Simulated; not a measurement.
## WSe2: element substitutions

Take WSe₂ in the 2H-MoS2 type structure (space group P6_3/mmc, No. 194; layered, stacked along the Cartesian z axis) as the base.

```yaml
crystal:
  lattice:
    - [3.29989, 0.00000, 0.00000]
    - [-1.64994, 2.85779, 0.00000]
    - [0.00000, 0.00000, 13.15129]
  atoms:
    - { symbol: W, position: [0.33333, 0.66667, 0.25000] }
    - { symbol: W, position: [0.66667, 0.33333, 0.75000] }
    - { symbol: Se, position: [0.33333, 0.66667, 0.62336] }
    - { symbol: Se, position: [0.66667, 0.33333, 0.12336] }
    - { symbol: Se, position: [0.66667, 0.33333, 0.37664] }
    - { symbol: Se, position: [0.33333, 0.66667, 0.87664] }
```

Each row replaces one element on all its sites; cell and atoms are relaxed.

Computed with DFT with r2SCAN+rVV10, PAW potentials and a 500 eV plane-wave cutoff, without spin-orbit coupling.

```
case    lattice parameter a  band gap  c/a ratio
------  -------------------  --------  ---------
base                3.300 Å   1.12 eV      3.985
W → Te              3.799 Å      zero      3.465
Se → S              3.170 Å   1.13 eV      3.941
W → Pt              3.591 Å      zero      3.133
```

With Te and W present, leaving out spin-orbit coupling can change the band edges. No phonon test of stability was made. As relaxed here, TeSe2 and PtSe2 are hypothetical phases, not in the database extracts checked. The final runs are not spin-polarised. PtSe2 changed shape or symmetry markedly on relaxing and may have left the parent's structure type. PtSe2 has a high density of states at the Fermi level and may be magnetic at this level. The zero or small gap of TeSe2 can change with the level of theory.
